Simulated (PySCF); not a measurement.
PySCF 2.14.0, CAM-B3LYP/def2-svp: B(H)(F)2(NH3) (FBF.N), 8 atoms. The geometry is a generated start, not checked to be a minimum at this level.

```yaml
task: energy and gradient
method: cam-b3lyp
basis: def2-svp
mol.max_memory: 7000 MB
mf.init_guess: minao (default)
mf.DIIS: CDIIS (default)
mf.diis_space: 8 (default)
mf.conv_tol: 1e-09 (default)
mf.grids.level: 3 (default)
basis functions (reference run): 76
grid points (reference run): 95704
```

```xyz
8

B     -0.2651    -0.1353     0.7998
H      0.3600    -0.9955     1.3291
F     -0.0893     1.1133     1.3253
F     -1.5882    -0.4150     0.5862
N      0.3234     0.0647    -0.7854
H      0.4736    -0.8289    -1.2414
H      1.1820     0.6049    -0.7392
H     -0.3964     0.5918    -1.2743
```
Charge 0, spin multiplicity 1.

The reference run uses exact four-centre integrals. Each setting ran once; only counts and results are compared.

Settings tried, all else as in the reference:
- density fitting, auxbasis = def2-universal-jfit
- density fitting of J alone, exact K
- density fitting
- density fitting, auxbasis = autoaux

Which settings reproduce the reference to 1.0 meV/atom in energy, 10 meV/Å in forces (largest component)?

Within it: density fitting; density fitting, auxbasis = autoaux; density fitting of J alone, exact K. Outside: density fitting, auxbasis = def2-universal-jfit.

```
setting                                          energy against the reference  difference in forces (largest component)
-----------------------------------------------  ----------------------------  ----------------------------------------
density fitting                                                −0.11 meV/atom                                0.75 meV/Å
density fitting, auxbasis = autoaux                            −0.11 meV/atom                                 1.1 meV/Å
density fitting of J alone, exact K                            −0.29 meV/atom                                0.61 meV/Å
density fitting, auxbasis = def2-universal-jfit                 +7.5 meV/atom                                 1.8 meV/Å
```

Total energies are compared; such shifts often cancel in part in energy differences. def2-universal-jfit is made for Coulomb alone and misses functions that exchange needs. Also tried and not ranked: density fitting, auxbasis = def2-universal-jkfit (same energy as a listed run); COSX exchange (sgx_fit, pjs) with fitted J, mf.with_df.grids_level_i = 1, mf.with_df.grids_level_f = 1 (gradient came out as NaN); COSX exchange (sgx_fit, pjs) with fitted J, mf.with_df.grids_level_i = 1, mf.with_df.grids_level_f = 2 (default) (gradient came out as NaN); COSX exchange (sgx_fit, pjs) with fitted J, mf.with_df.grids_level_i = 1, mf.with_df.grids_level_f = 3 (gradient came out as NaN); COSX exchange (sgx_fit, pjs) with fitted J, mf.with_df.grids_level_i = 1, mf.with_df.grids_level_f = 4 (gradient came out as NaN). The tolerance is a choice made for this comparison.
